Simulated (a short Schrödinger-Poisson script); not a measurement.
Stack: MOS inversion layer, ZrO2 on p-type GaAs, at 400 K.

| layer | material | thickness (nm) | Na (cm⁻³) |
|---|---|---|---|
| 1 | ZrO2 | 4 | - |
| 2 | GaAs | 240 | 4.3e18 |

The device is made up for the run: typed textbook-type constants, with dimensions and the other settings drawn at random. ZrO2: permittivity 25, conduction-band edge (eV) 1.47, gap (eV) 5.7, electron mass (mₑ) 0.3. GaAs: permittivity 12.9, conduction-band edge (eV) 0, gap (eV) 1.424, Nv at 300 K (cm⁻³) 9e18.

Channel valleys (confinement mass, in-plane density-of-states mass, number): Γ 0.067, 0.067, 1. At the gate the conduction-band edge of layer 1 lies 1.67 eV − eVg above the Fermi level of the channel; the field vanishes at the back. Gaps are held at their typed values at every temperature. Mesh 0.03 nm at interfaces.

From a short Schrödinger-Poisson script (our own, NumPy): 1D Poisson equation in equilibrium, electrons classical, Fermi-Dirac, parabolic valleys, classical holes, full ionisation, no traps, pinning or gate leakage.

The same stack at other levels of the model or other numerical settings:

```json
[
 {"run": "base", "sheet density of all electrons at Vg = 1.15 V (cm⁻²)": "3.87e12", "capacitance at Vg = 1.15 V (μF/cm²)": "1.83", "centroid of the channel electrons at Vg = 1.15 V (nm)": "0.99", "gate voltage at 1e11 electrons/cm² (V)": "0.56", "rough cost against the base": "about 1"},
 {"run": "electrons treated as classical, Boltzmann", "sheet density of all electrons at Vg = 1.15 V (cm⁻²)": "…", "capacitance at Vg = 1.15 V (μF/cm²)": "4.91", "centroid of the channel electrons at Vg = 1.15 V (nm)": "0.21", "gate voltage at 1e11 electrons/cm² (V)": "0.53", "rough cost against the base": "0.2"},
 {"run": "electrons treated as quantum, Hartree", "sheet density of all electrons at Vg = 1.15 V (cm⁻²)": "1.31e12", "capacitance at Vg = 1.15 V (μF/cm²)": "1.63", "centroid of the channel electrons at Vg = 1.15 V (nm)": "2.49", "gate voltage at 1e11 electrons/cm² (V)": "0.95", "rough cost against the base": "3"},
 {"run": "electrons treated as quantum, Hartree plus LDA exchange-correlation", "sheet density of all electrons at Vg = 1.15 V (cm⁻²)": "…", "capacitance at Vg = 1.15 V (μF/cm²)": "1.73", "centroid of the channel electrons at Vg = 1.15 V (nm)": "2.47", "gate voltage at 1e11 electrons/cm² (V)": "0.94", "rough cost against the base": "3"},
 {"run": "mesh six times as coarse", "sheet density of all electrons at Vg = 1.15 V (cm⁻²)": "3.71e12", "capacitance at Vg = 1.15 V (μF/cm²)": "1.79", "centroid of the channel electrons at Vg = 1.15 V (nm)": "…", "gate voltage at 1e11 electrons/cm² (V)": "0.57", "rough cost against the base": "0.3"}
]
```

Problem. Complete the blanks.

Solution. 
- mesh six times as coarse, centroid of the channel electrons at Vg = 1.15 V (nm): 1.06
- electrons treated as classical, Boltzmann, sheet density of all electrons at Vg = 1.15 V (cm⁻²): 1.42e13
- electrons treated as quantum, Hartree plus LDA exchange-correlation, sheet density of all electrons at Vg = 1.15 V (cm⁻²): 1.51e12

The classical rows ignore confinement, and Boltzmann statistics overrate the density once the band edge passes the Fermi level.

Above a few 1e12 electrons/cm² a light Γ valley is non-parabolic and upper valleys begin to fill, which the model leaves out.
